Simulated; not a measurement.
Consider the following.

Host crystal: rock-salt MgO, with a band gap (PBE, scalar-relativistic without spin-orbit coupling).

End structure of H on the 1x1 (100) surface of rock-salt MgO (cut with top plane Mg + O), one in a 2x2 cell, started at the site 'top O':

```yaml
crystal:
  lattice:
    - [6.01553, 0.00000, 0.00000]
    - [0.00000, 6.01553, 0.00000]
    - [0.00000, 0.00000, 25.50000]
  atoms:
    - { symbol: Mg, position: [0.25000, 0.25000, 0.37584] }
    - { symbol: Mg, position: [0.25000, 0.75000, 0.37584] }
    - { symbol: Mg, position: [0.75000, 0.25000, 0.37584] }
    - { symbol: Mg, position: [0.75000, 0.75000, 0.37584] }
    - { symbol: O, position: [0.00000, 0.00000, 0.37390] }
    - { symbol: O, position: [0.00000, 0.50000, 0.37390] }
    - { symbol: O, position: [0.50000, 0.00000, 0.37390] }
    - { symbol: O, position: [0.50000, 0.50000, 0.37390] }
    - { symbol: Mg, position: [0.00000, 0.00000, 0.45809] }
    - { symbol: Mg, position: [0.00000, 0.50000, 0.45809] }
    - { symbol: Mg, position: [0.50000, 0.00000, 0.45809] }
    - { symbol: Mg, position: [0.50000, 0.50000, 0.45809] }
    - { symbol: O, position: [0.25000, 0.25000, 0.45846] }
    - { symbol: O, position: [0.25000, 0.75000, 0.45846] }
    - { symbol: O, position: [0.75000, 0.25000, 0.45846] }
    - { symbol: O, position: [0.75000, 0.75000, 0.45846] }
    - { symbol: Mg, position: [0.25000, 0.25000, 0.53836] }
    - { symbol: Mg, position: [0.25000, 0.75000, 0.54291] }
    - { symbol: Mg, position: [0.75000, 0.25000, 0.54291] }
    - { symbol: Mg, position: [0.75000, 0.75000, 0.54160] }
    - { symbol: O, position: [0.00296, 0.00296, 0.54266] }
    - { symbol: O, position: [0.00296, 0.49704, 0.54266] }
    - { symbol: O, position: [0.49704, 0.00296, 0.54266] }
    - { symbol: O, position: [0.49704, 0.49704, 0.54266] }
    - { symbol: Mg, position: [0.99110, 0.99110, 0.62687] }
    - { symbol: Mg, position: [0.99110, 0.50890, 0.62687] }
    - { symbol: Mg, position: [0.50890, 0.99110, 0.62687] }
    - { symbol: Mg, position: [0.50890, 0.50890, 0.62687] }
    - { symbol: O, position: [0.25000, 0.25000, 0.63747] }
    - { symbol: O, position: [0.25000, 0.75000, 0.62555] }
    - { symbol: O, position: [0.75000, 0.25000, 0.62555] }
    - { symbol: O, position: [0.75000, 0.75000, 0.62483] }
    - { symbol: H, position: [0.25000, 0.25000, 0.67685] }
```

Slab: 33 atoms, 6.4 Å thick at the start under the adsorbate (thin: gaps and levels are the slab's own); k 3x3x1, smearing 0.01 eV, dipole-corrected; single point; on the structure that PBE left under its start's symmetry; spin-polarised, ending with about 0.3 μB a cell, a value that depends on the mesh; orders that need a larger cell were not tried, no spin-orbit, no U, no dispersion correction. The slab shows no gap over 0.04 eV on its mesh. The program's check for a lower electronic state was not made. At the end it is bonded to O. In PBE it is, or lies within 0.03 eV of, the lowest of the starts that converged; the order may differ at this level.

A negative adsorption energy means that the adsorbate is more stable on the surface than in its reference.

Q: Estimate the adsorption energy against ½ H2(g) at the same level that the program with r2SCAN, at the PBE geometry and the start's symmetry returns for this input.

A: 2.07 eV

Q: What is the computed change of the step from the bottom to the top vacuum level, against the clean slab (r2SCAN, at the PBE geometry and the start's symmetry)?

A: 1.35 eV
